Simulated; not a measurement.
## HfCo7, pressure series

Consider HfCo$_{7}$ (space group P4/mmm, No. 123; ferromagnetic; a cell from a computed database, its experimental status unchecked).

```cif
data_Co7Hf
_chemical_formula_sum 'Hf1 Co7'
_space_group_name_H-M_alt 'P 1'
_space_group_IT_number 1
_cell_length_a 5.10354
_cell_length_b 5.10354
_cell_length_c 3.52079
_cell_angle_alpha 90.000
_cell_angle_beta 90.000
_cell_angle_gamma 90.000
loop_
_space_group_symop_operation_xyz
  'x, y, z'
loop_
_atom_site_label
_atom_site_type_symbol
_atom_site_fract_x
_atom_site_fract_y
_atom_site_fract_z
_atom_site_occupancy
Hf1 Hf 0.50000 0.50000 0.50000 1
Co1 Co 0.00000 0.00000 0.50000 1
Co2 Co 0.23168 0.23168 0.00000 1
Co3 Co 0.76832 0.76832 0.00000 1
Co4 Co 0.76832 0.23168 0.00000 1
Co5 Co 0.23168 0.76832 0.00000 1
Co6 Co 0.00000 0.50000 0.50000 1
Co7 Co 0.50000 0.00000 0.50000 1
```

Cell and atoms are relaxed at each pressure.

The values are results of PBEsol/PAW, no SOC, not measurements.

```
pressure (GPa)  volume per atom (Å³/atom)
--------------  -------------------------
0                                  11.463
0.3                                11.447
0.7                                11.426
1.5                                11.385
3                                       ?
5                                  11.213
```

Task: Fit the third-order Birch–Murnaghan form P(V) = (3B₀/2)[(V₀/V)^(7/3) − (V₀/V)^(5/3)]·[1 + (3/4)(B₀′ − 4)((V₀/V)^(2/3) − 1)] (squares taken in P) to the rows shown and predict the withheld row.

Result: Least squares on the printed values gives V₀ = 11.463 Å³/atom, B₀ = 217 GPa, B₀′ = 4.2; this predicts 11.310 Å³/atom, and the run gives 11.309 Å³/atom, in agreement.

The magnetic state is the one reached from the starting moments; the real material's order can differ, and small cells can't hold many antiferromagnetic ones. Load acts through the strain it causes; cell and atoms are relaxed under it. Stability against distortions was not tested. No other phases were tried under pressure. The base started in Cmmm and relaxed to P4/mmm at this level.
